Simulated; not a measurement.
rock salt NaI, (110) cell, strained to BaS (held in plane at the lattice of BaS): strain -1.55 and -1.55 % in plane, +1.21 % along the normal after relaxing.

```xyz
4
Lattice="4.5457 0.0000 0.0000 0.0000 6.4286 0.0000 0.0000 0.0000 4.6731" Properties=species:S:1:pos:R:3 pbc="T T T"
Na     0.0000     0.0000     0.0000
I      0.0000     3.2143     0.0000
Na     2.2728     3.2143     2.3366
I      2.2728     0.0000     2.3366
```

Values marked by level come from PBE (plane waves to 420 eV, PAW); r2SCAN (plane waves to 500 eV, PAW); PBE with spin-orbit coupling (plane waves to 420 eV, PAW); HSE06 (plane waves to 420 eV, PAW). Geometries and values that name no level are of the first. Values not marked SOC have no spin–orbit coupling; PBE gaps are too small against experiment. Its k-point mesh 7×5×7, Fermi–Dirac width 0.01 eV. HSE06 ran on meshes of its own (5×3×4); its edges and gaps are taken over the mesh and over extra points off it, mostly where PBE has its edges.

All levels ran on one geometry.

```
level     mesh  gap (eV)  valence edge over the mean potential (eV)  conduction edge (eV)
-------  -----  --------  -----------------------------------------  --------------------
PBE      7×5×7      3.56                                      -1.18                  2.37
r2SCAN   7×5×7      4.34                                      -1.51                  2.83
HSE06    5×3×4      4.58                                      -1.88                  2.70
PBE+SOC  7×5×7      3.25                                      -0.87                  2.37
```
